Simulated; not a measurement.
**A computed series for InP: response to strain**

Consider InP in the zinc blende structure (space group F-43m, No. 216; a = 5.9595 Å). Axes: x, y, z lie along the cube axes.

Strains are applied to the cell and any free atomic positions relax; under biaxial strain the out-of-plane vector relaxes too.

Level of theory: PBE, scalar-relativistic without spin-orbit coupling.

Candidates:
(a) biaxial strain −2.08 %, plane normal [111], relaxed out of plane
(b) biaxial strain +0.42 %, plane normal [111], relaxed out of plane
(c) biaxial strain −2.50 %, plane normal [111], relaxed out of plane

**Question.** Order them by out-of-plane strain, highest first.

**Answer.** (c) biaxial strain −2.50 %, plane normal [111], relaxed out of plane (+1.45 %), (a) biaxial strain −2.08 %, plane normal [111], relaxed out of plane (+1.19 %), (b) biaxial strain +0.42 %, plane normal [111], relaxed out of plane (-0.23 %)

Stability against distortions was not tested.
